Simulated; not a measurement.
A self-consistent single point of KRuF6 (R3m, 8 atoms in the cell) with the unnamed code.

Method: PBEsol, harder PAW files (source: dft) made with PBE (plane waves; the unnamed code).

```
KRuF6
1.0
    3.76183     2.17189     2.44616
   -3.76183     2.17189     2.44616
    0.00000    -4.34378     2.44616
K Ru F
1 1 6
Cartesian
  0.00000   0.00000   3.71924
  0.00000   0.00000   0.00000
  0.00000  -2.82689   3.56078
  0.00000   2.82689   3.77770
  2.44816   1.41344   3.56078
 -2.44816  -1.41344   3.77770
 -2.44816   1.41344   3.56078
  2.44816  -1.41344   3.77770
```
Moments meant for the start (each program seeds them in its own way; μB, in the order of the atoms K Ru F F F F F F): 0.0 2.0 0.0 0.0 0.0 0.0 0.0 0.0.

Reference input (self-consistent single point, DFT, PBEsol, plane waves, default PAW files made with PBE): basis.ecutwfc = 30.9 Ry; kpoints.mp_grid.grid = 3 3 3; hamiltonian.xc = pbesol; hamiltonian.pseudopotentials = {kind: paw} (the program's default PAW files); magnetization.spin_polarized = true; scf.occupations.method = fermi_dirac; scf.occupations.width = 0.0007 Ry. This run's input differs from it in these lines:

Unnamed-code input:
```diff
@@ -15,3 +15,3 @@
 basis:
-  ecutwfc: 30.9 Ry
+  ecutwfc: 154.3 Ry
 kpoints:
@@ -20,3 +20,3 @@
   xc: pbesol
-  pseudopotentials: { kind: paw }
+  pseudopotentials: { kind: paw, source: dft }
 magnetization:
```

Output (repeated stretches shortened):

```
SCF iter   1: F=—  HF=-12139.099225 eV  |F-HF|=—  |Δ(HF+E_count)|=         —  Δρ=5.68e-2 (↑5.45e-2 ↓5.68e-2)  dr2=9.18e0  dr2_m=7.16e-1  M=3.000 μB ∫|m|=3.035 μB  β_m=0.30  ethr=3.10e-3  ⟨swp⟩=7.4  Hψ=2248  notcnv=0
Mixer restart at iter 1: flushing history
all-band conjugate gradients solve this SCF's bands
preconditioner: auto → Resta (q_TF=auto, 2.476 Å⁻¹)
   [... lines left out ...]
SCF iter  11: F=—  HF=-12136.281253 eV  |F-HF|=—  |Δ(HF+E_count)|=   3.86e-7  Δρ=3.17e-6 (↑2.34e-6 ↓3.17e-6)  dr2=3.42e-8  dr2_m=1.22e-9  M=3.000 μB ∫|m|=3.079 μB  β_m=0.93  ethr=4.06e-10  ⟨swp⟩=2.0  Hψ=783  notcnv=0  defer=47
SCF iter  12: F=-12136.281253 eV  HF=-12136.281253 eV  |F-HF|=1.16e-8  |Δ(HF+E_count)|=   5.73e-8  Δρ=2.18e-6 (↑1.19e-6 ↓2.18e-6)  dr2=1.67e-8  dr2_m=5.55e-10  M=3.000 μB ∫|m|=3.079 μB  ethr=5.11e-11  ⟨swp⟩=11.5  Hψ=2675  notcnv=0
SCF 1 converged in 12 iterations: F = -12136.281253 eV  dr2 = 1.67e-8
Magnetization: 3.0000 μB (35.0000 up, 32.0000 down)
Absolute magnetization: 3.0821 μB (∫|ρ↑−ρ↓|, with the PAW one-centre terms)
Spin contamination: 0.0061 ħ² per cell (⟨S²⟩ above its minimum at these occupations)
Per-site moments (μB) at R_I (Å): [(0.0015829637743303324, 1.166341514682146), (1.5398073783616182, 0.7764794636600736), (0.13332702960516285, 0.7764794636600736), (0.13145532754749167, 0.7764794636600737), (0.13332702960516246, 0.7764794636600737), [...]
Free energy (F): -12136.281253 eV
Internal energy: -12136.281253 eV  (E = F + TS)
E sigma→0 (E₀):  -12136.281253 eV
Fermi energy:    3.042232 eV
--- Forces (eV/Å), atoms counted from 1 ---
  atom   1  K     -0.00000000     0.00000000    -0.06040380
   [... lines left out ...]
  atom   8  F      0.29521085    -0.17044007     0.23545320
--- Stress (GPa, compression-positive) ---
       -1.414033      -0.000000      -0.000000
       -0.000000      -1.414033       0.000000
       -0.000000       0.000000      -1.677559
  P = ⅓ Tr σ = -1.5019 GPa (-15.019 kbar)
  The stress holds the Pulay correction. Without it, at fixed plane waves, as pw.x and ABINIT print it: P = -1.5044 GPa
```

The run converged in 12 iterations. Against the reference run the pressure moves little (-1.52 to -1.50 GPa), the largest force moves little (0.450 to 0.447 eV/Å), the gap on the mesh hardly changes (1.193 to 1.201 eV) and the size of the net moment stays at 0.38 μB/atom.

The starting cell comes from a database of computed structures (which also holds hypothetical and non-ambient phases and stackings), without a prior relaxation at this level. Its lattice was rescaled by up to half a per cent. One atom was moved a little off its site on purpose. With one magnetic atom in the cell only a parallel order is possible. The unnamed code's pressure includes its estimate of the finite-basis (Pulay) stress.

Cost on one core of a shared machine: roughly 70 s.
